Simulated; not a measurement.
**ZnSiP2: point defects**

Consider an 8-atom supercell of ZnSiP$_{2}$ in the chalcopyrite structure (space group I-42d, No. 122; a = 5.378 Å, c = 10.466 Å) at its relaxed geometry.

One neutral defect a cell, atoms relaxed at fixed cell.

The values are results of r2SCAN, spin-orbit coupling left out, not measurements.

| variant | pressure | largest displacement of a host atom from its site in the perfect cell |
|---|---|---|
| perfect supercell | 0.0 GPa | – |
| Si vacancy | ___ | ___ |
| Ga on a P site, symmetric start | 4.7 GPa | 0.15 Å |
| Ni on a Zn site | -3.9 GPa | 0.10 Å |

Question: Some entries are withheld; estimate them.

Answer: 
- Si vacancy, pressure: -4.0 GPa
- Si vacancy, largest displacement of a host atom from its site in the perfect cell: 0.03 Å

Other magnetic orders, which the real material may have, were not ruled out. The cell is small, so the values are those of an ordered compound at a high defect concentration; dilute-limit values will differ. A case with no gap was solved on a k-mesh chosen for an insulator, which is coarse for it. Defects with a symmetric start kept the site's symmetry and may sit on a saddle; the others started slightly shaken. Seeded moments were not kept for Si vacancy and Ga on a P site.
